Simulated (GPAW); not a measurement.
Band structure of a (001) slab of CaSi2 (cut from a parent of space group no. 166; 9 atoms in the cell).

```
CaSi2
1.0
    3.83826     0.00000     0.00000
   -1.91913     3.32403     0.00000
    0.00000     0.00000    28.87980
Ca Si
3 6
Cartesian
  0.00000   0.00000  19.71849
  1.91913   1.10801   9.16139
  0.00000   2.21602  14.43990
  1.91913   1.10801  21.87980
  0.00000   0.00000   7.00000
  0.00000   2.21602  11.32279
  1.91913   1.10801  12.27851
  0.00000   0.00000  16.60129
  0.00000   2.21602  17.55710
```

Computed with PBE, GPAW PAW datasets PBE (gpaw-data 1.0.1) (plane waves; GPAW 25.7.0).

Settings: mode = pw; ecut = 550 eV; xc = PBE; kpts = 8 8 1; mesh shift (steps) = 0 0 0; occupations.name = fermi-dirac; occupations.width = 0.1 eV; nbands = -15; symmetry.symmorphic = false; symmetry.tolerance = 0.0005; maxiter = 120; bandpath_npoints = 40.

The starting cell comes from a database of computed structures (which also holds hypothetical and non-ambient phases and stackings), without a prior relaxation at this level. The slab is cut from that crystal, and its faces are unrelaxed. Spin polarisation is off, though cut faces can carry moments; the slab shows no gap.

Levels in eV from the Fermi level, bands 24 to 31:
```
point     24     25     26     27     28    29    30    31
-----  -----  -----  -----  -----  -----  ----  ----  ----
Γ      -0.57  -0.41   0.80   1.10   1.83  1.96  1.96  2.14
M      -1.74  -1.58  -1.54  -0.05  -0.03  0.30  0.86  1.06
K      -1.66  -1.06  -1.04  -0.84  -0.83  0.15  0.15  0.72
```

Bands cross the Fermi level along this path, so the cell is metallic at this level.
